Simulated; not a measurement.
Reference: LaAlO3 (Pm-3m), PBEsol with spin-orbit coupling, rigid bands (plane waves, PAW); axes and stresses refer to this cell.

```xyz
5
Lattice="3.7716 0.0000 0.0000 0.0000 3.7716 0.0000 0.0000 0.0000 3.7716" Properties=species:S:1:pos:R:3 pbc="T T T"
La     1.8858     1.8858     1.8858
Al     0.0000     0.0000     0.0000
O      0.0000     1.8858     0.0000
O      1.8858     0.0000     0.0000
O      0.0000     0.0000     1.8858
```

- hole conductivity mass: 1.57 mₑ
- electron conductivity mass: 0.57 mₑ
- band gap: 3.44 eV

Change: hydrostatic pressure -2 GPa. What happens to hole conductivity mass, electron conductivity mass, band gap?

hole conductivity mass moves little, to 1.57 mₑ; electron conductivity mass moves little, to 0.57 mₑ; band gap moves little, to 3.42 eV.

Change: hydrostatic pressure 10 GPa. What happens to hole conductivity mass, electron conductivity mass, band gap?

hole conductivity mass moves little, to 1.60 mₑ; electron conductivity mass shrinks to 0.54 mₑ; band gap moves little, to 3.50 eV.

Change: hydrostatic pressure 5 GPa. What happens to hole conductivity mass, electron conductivity mass, band gap?

hole conductivity mass moves little, to 1.57 mₑ; electron conductivity mass moves little, to 0.55 mₑ; band gap moves little, to 3.48 eV.

Change: uniaxial stress zz = -1 GPa (compression positive). What happens to hole conductivity mass, electron conductivity mass, band gap?

hole conductivity mass falls to 1.51 mₑ; electron conductivity mass moves little, to 0.56 mₑ; band gap moves little, to 3.39 eV.

Change: uniaxial stress zz = -2 GPa (compression positive). What happens to hole conductivity mass, electron conductivity mass, band gap?

hole conductivity mass decreases to 1.41 mₑ; electron conductivity mass moves little, to 0.56 mₑ; band gap falls to 3.33 eV.

Change: uniaxial stress zz = 1 GPa (compression positive). What happens to hole conductivity mass, electron conductivity mass, band gap?

hole conductivity mass moves little, to 1.53 mₑ; electron conductivity mass moves little, to 0.56 mₑ; band gap moves little, to 3.40 eV.

Masses are for dilute carriers at 300 K, harmonic means over directions unless an axis is named. Stresses and pressures are the targets of the relaxation.  The structure type is held under load, also where the real crystal would transform.

LaAlO3 (Pm-3m): a high-temperature phase held by its symmetry.
